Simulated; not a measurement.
Input and output of a self-consistent single point for a (110) slab of NbN (cut from a parent of space group no. 225; 24 atoms in the cell) (unnamed code)

Computed with PBE, PAW files (plane waves; the unnamed code).

Input:

Unnamed-code input:
```yaml
# NbN
crystal:
  lattice:
    - [4.407945, 0.000000, 0.000000]
    - [0.000000, 6.233776, 0.000000]
    - [0.000000, 0.000000, 17.871000]
  atoms:
    - { symbol: Nb, position: [0.000000, 0.875000, 0.279783] }
    - { symbol: Nb, position: [0.500000, 0.125000, 0.367870] }
    - { symbol: Nb, position: [0.500000, 0.625000, 0.367870] }
    - { symbol: Nb, position: [0.000000, 0.375000, 0.279783] }
    - { symbol: Nb, position: [0.000000, 0.375000, 0.455957] }
    - { symbol: Nb, position: [0.500000, 0.625000, 0.544043] }
    - { symbol: Nb, position: [0.500000, 0.125000, 0.544043] }
    - { symbol: Nb, position: [0.000000, 0.875000, 0.455957] }
    - { symbol: Nb, position: [0.000000, 0.875000, 0.632130] }
    - { symbol: Nb, position: [0.500000, 0.125000, 0.720217] }
    - { symbol: Nb, position: [0.500000, 0.625000, 0.720217] }
    - { symbol: Nb, position: [0.000000, 0.375000, 0.632130] }
    - { symbol: N, position: [0.000000, 0.625000, 0.367870] }
    - { symbol: N, position: [0.500000, 0.375000, 0.279783] }
    - { symbol: N, position: [0.500000, 0.875000, 0.279783] }
    - { symbol: N, position: [0.000000, 0.125000, 0.367870] }
    - { symbol: N, position: [0.000000, 0.125000, 0.544043] }
    - { symbol: N, position: [0.500000, 0.875000, 0.455957] }
    - { symbol: N, position: [0.500000, 0.375000, 0.455957] }
    - { symbol: N, position: [0.000000, 0.625000, 0.544043] }
    - { symbol: N, position: [0.000000, 0.625000, 0.720217] }
    - { symbol: N, position: [0.500000, 0.375000, 0.632130] }
    - { symbol: N, position: [0.500000, 0.875000, 0.632130] }
    - { symbol: N, position: [0.000000, 0.125000, 0.720217] }
basis:
  ecutwfc: 30.9 Ry
kpoints:
  mp_grid:
    grid: [7, 5, 1]
hamiltonian:
  xc: pbe
  pseudopotentials:
    paw: { folder: ./paw }
    kind: paw
scf:
  occupations:
    method: methfessel_paxton
    width: 0.0147 Ry
output:
  forces: true
  eigenvalues: true
  stress: true
```

Output (repeated stretches shortened):

```
WARN dft: RAYON_NUM_THREADS=1 ignored (pool sized by the plan → 1); use --threads N
Pseudopotentials: kind: paw
Pseudopotential: Nb, paw, valence charge 13
Pseudopotential: N, paw, valence charge 5
Crystal: 24 atoms, lattice volume = 491.062 Å³
Basis set: ecut = 420.4159175005146 eV, 9661 PW (Γ), exchange–correlation on 60×90×240 points (8 copies of the dense FFT grid, shifted against one another)
Bands: 132, of which v1, the nominal top of the filled ones, is band 108 counted from 1 (107 counted from 0)
Symmetry: 16 space group operations
Space group: Pmmn (ITA 59), of the structure as read, at distance tolerance 7.9e-5 Å
k-points: 12 of 35
Initial density: superposition of atomic densities (neutral atoms: chi_scale 0, normalization atom)
Initial wavefunctions: pseudopotential atomic-orbital guess
Eigensolver: davidson
Functional: x = pbe(κ = 0.804, μ = 0.2195149727645171), c = pbe(β = 0.06672455060314922)
SCF iter   1: F=—  HF=-59296.781868 eV  |F-HF|=—  |Δ(HF+E_count)|=         —  Δρ=1.60e-1  dr2=2.09e2  ethr=3.10e-3  ⟨swp⟩=7.6  Hψ=7662  notcnv=0
all-band conjugate gradients solve this SCF's bands
preconditioner: auto → LDOS
SCF iter   2: F=—  HF=-59264.882145 eV  |F-HF|=—  |Δ(HF+E_count)|=    3.19e1  S|Δr|=    0.00e0  Δρ=1.28e-1  dr2=1.10e2  ethr=3.10e-3  ⟨swp⟩=6.1  Hψ=4649  notcnv=0  defer=102
SCF iter   3: F=—  HF=-59251.006994 eV  |F-HF|=—  |Δ(HF+E_count)|=    1.39e1  S|Δr|=    0.00e0  Δρ=2.19e-2  dr2=5.76e0  ethr=3.10e-3  ⟨swp⟩=4.2  Hψ=4168  notcnv=0  defer=91
SCF iter   4: F=—  HF=-59250.224737 eV  |F-HF|=—  |Δ(HF+E_count)|=   7.82e-1  S|Δr|=    0.00e0  Δρ=6.29e-3  dr2=2.87e-1  ethr=2.67e-3  ⟨swp⟩=2.6  Hψ=2285  notcnv=0  defer=77
SCF iter   5: F=—  HF=-59250.206970 eV  |F-HF|=—  |Δ(HF+E_count)|=   1.78e-2  S|Δr|=    0.00e0  Δρ=1.71e-3  dr2=2.97e-2  ethr=1.33e-4  ⟨swp⟩=3.1  Hψ=3190  notcnv=0  defer=77
SCF iter   6: F=—  HF=-59250.206145 eV  |F-HF|=—  |Δ(HF+E_count)|=   8.25e-4  S|Δr|=    0.00e0  Δρ=4.36e-4  dr2=1.36e-3  ethr=1.38e-5  ⟨swp⟩=2.2  Hψ=2038  notcnv=0  defer=77
SCF iter   7: F=—  HF=-59250.206619 eV  |F-HF|=—  |Δ(HF+E_count)|=   4.75e-4  S|Δr|=    0.00e0  Δρ=2.64e-4  dr2=1.95e-3  ethr=6.31e-7  ⟨swp⟩=2.8  Hψ=2705  notcnv=0  defer=77
SCF iter   8: F=—  HF=-59250.206569 eV  |F-HF|=—  |Δ(HF+E_count)|=   4.99e-5  S|Δr|=    0.00e0  Δρ=1.90e-4  dr2=7.14e-4  ethr=6.31e-7  ⟨swp⟩=1.7  Hψ=1525  notcnv=0  defer=77
SCF iter   9: F=—  HF=-59250.206510 eV  |F-HF|=—  |Δ(HF+E_count)|=   5.94e-5  S|Δr|=    0.00e0  Δρ=1.81e-5  dr2=7.01e-6  ethr=3.30e-7  ⟨swp⟩=2.0  Hψ=1807  notcnv=0  defer=77
SCF iter  10: F=—  HF=-59250.207347 eV  |F-HF|=—  |Δ(HF+E_count)|=   8.37e-4  S|Δr|=    0.00e0  Δρ=1.24e-5  dr2=1.28e-6  ethr=3.25e-9  ⟨swp⟩=3.1  Hψ=3500  notcnv=0  defer=77
SCF iter  11: F=—  HF=-59250.207347 eV  |F-HF|=—  |Δ(HF+E_count)|=   1.69e-8  S|Δr|=    0.00e0  Δρ=5.31e-6  dr2=3.08e-7  ethr=5.91e-10  ⟨swp⟩=2.5  Hψ=2296  notcnv=0  defer=77
SCF iter  12: F=-59250.207347 eV  HF=-59250.207347 eV  |F-HF|=1.17e-8  |Δ(HF+E_count)|=   2.43e-8  S|Δr|=    0.00e0  Δρ=2.15e-6  dr2=2.19e-8  ethr=4.63e-11  ⟨swp⟩=18.8  Hψ=8311  notcnv=0
SCF 1 converged in 12 iterations: F = -59250.207347 eV  dr2 = 2.19e-8
SCF converged after 12 iterations
Stability not checked (fill_not_monotonic)
Free energy (F): -59250.207347 eV
Harris-Foulkes:  -59250.207347 eV  (|F-HF|=1.17e-8)
Internal energy: -59250.171705 eV  (E = F + TS)
E sigma→0 (E₀):  -59250.198437 eV
Entropy (-TS):   -0.035642 eV (-1.485 meV/atom)
Fermi energy:    8.787286 eV
--- Per-component energies (eV) ---
  E_band       = -2568.102231
  E_kinetic    = 5989.847583
  E_local      = -111024.295740  (includes V_loc(G=0)·N_el)
  E_nonlocal   = 1542.660342
  E_hartree    = 52932.460343
  E_xc         = -2695.297203
  E_vxc        = -3303.512434  (∫ρ·V_xc dr)
  E_paw        = -38510.639128  (= ΣΔE_a)
  E_vpaw       = -1637.736136  (= ΣTr[D̂ρ^β])
  E_aug_tail   = 0.009990  (compensation charges beyond the density's cutoff)
  E_ewald      = 32515.082109
  E_smearing   = -0.035642  (= −TS)
  E_closure    = -0.000000  (closes the sum)
  Σ components = -59250.207347   (vs F -59250.207347, Δ=0.00e0)
--- Forces (eV/Å), atoms counted from 1 ---
  atom   1  Nb    -0.00000000     0.00000000     2.23727255
  atom   2  Nb     0.00000000    -0.00000000    -1.12713383
  atom   3  Nb     0.00000000    -0.00000000    -1.12713383
  atom   4  Nb    -0.00000000    -0.00000000     2.23727255
  atom   5  Nb    -0.00000000     0.00000000     0.58446245
  atom   6  Nb    -0.00000000    -0.00000000    -0.58446245
  atom   7  Nb    -0.00000000    -0.00000000    -0.58446245
  atom   8  Nb    -0.00000000     0.00000000     0.58446245
  atom   9  Nb     0.00000000     0.00000000     1.12713383
  atom  10  Nb    -0.00000000     0.00000000    -2.23727255
  atom  11  Nb    -0.00000000     0.00000000    -2.23727255
  atom  12  Nb     0.00000000     0.00000000     1.12713383
  atom  13  N      0.00000000     0.00000000    -0.97473761
  atom  14  N      0.00000000     0.00000000    -0.26700832
  atom  15  N      0.00000000     0.00000000    -0.26700832
  atom  16  N      0.00000000     0.00000000    -0.97473761
  atom  17  N      0.00000000     0.00000000    -0.28521543
  atom  18  N      0.00000000    -0.00000000     0.28521543
  atom  19  N      0.00000000    -0.00000000     0.28521543
  atom  20  N     -0.00000000     0.00000000    -0.28521543
  atom  21  N      0.00000000    -0.00000000     0.26700832
  atom  22  N     -0.00000000     0.00000000     0.97473761
  atom  23  N     -0.00000000     0.00000000     0.97473761
  atom  24  N      0.00000000    -0.00000000     0.26700832
  max |Σ_I F_I| component: 3.89e-16 eV/Å
--- Stress (GPa, compression-positive) ---
      -10.128466       0.000000       0.000000
        0.000000      -2.876682       0.000000
        0.000000       0.000000      -4.539641
  P = ⅓ Tr σ = -5.8483 GPa (-58.483 kbar)
  The stress holds the Pulay correction. Without it, at fixed plane waves, as pw.x and ABINIT print it: P = -5.9752 GPa
--- Band table (eV; the first three rows and the last of 12) ---
  k-point 0: bands = ["-47.5902", "-47.5029", "-47.4954", "-47.4954", "-47.3315", "-47.3273", "-47.2865", "-47.2865", "-47.1489", "-47.1489", "-47.1188", "-47.1188", "-24.0586", "-24.0586", "-24.0038", "-23.8796", "-23.8581", "-23.8581", "-23.8175", [...]
  k-point 1: bands = ["-47.5834", "-47.5144", "-47.5000", "-47.4862", "-47.3275", "-47.3232", "-47.2918", "-47.2894", "-47.1460", "-47.1460", "-47.1217", "-47.1216", "-24.0313", "-24.0077", "-23.9830", "-23.8744", "-23.8353", "-23.8190", "-23.8081", [...]
  k-point 2: bands = ["-47.5648", "-47.5396", "-47.4930", "-47.4867", "-47.3170", "-47.3125", "-47.3035", "-47.2995", "-47.1385", "-47.1384", "-47.1292", "-47.1291", "-23.9381", "-23.9240", "-23.9193", "-23.8732", "-23.8461", "-23.8364", "-23.7710", [...]
  k-point 11: bands = ["-47.5317", "-47.5160", "-47.5153", "-47.5041", "-47.3147", "-47.3132", "-47.3013", "-47.3002", "-47.1438", "-47.1437", "-47.1318", "-47.1318", "-24.0436", "-24.0327", "-24.0324", "-24.0107", "-23.9281", "-23.9087", [...]
```

The run converged in 12 iterations.

The starting cell comes from a database of computed structures (which also holds hypothetical and non-ambient phases and stackings), without a prior relaxation at this level. The slab is cut from that crystal, and its faces are unrelaxed. Its lattice was rescaled in the plane by a random factor within 2.5 % of one. Spin polarisation is off. Forces in this geometry exceed 1 eV/Å.

Cost on one core of a shared machine: roughly 40 s.
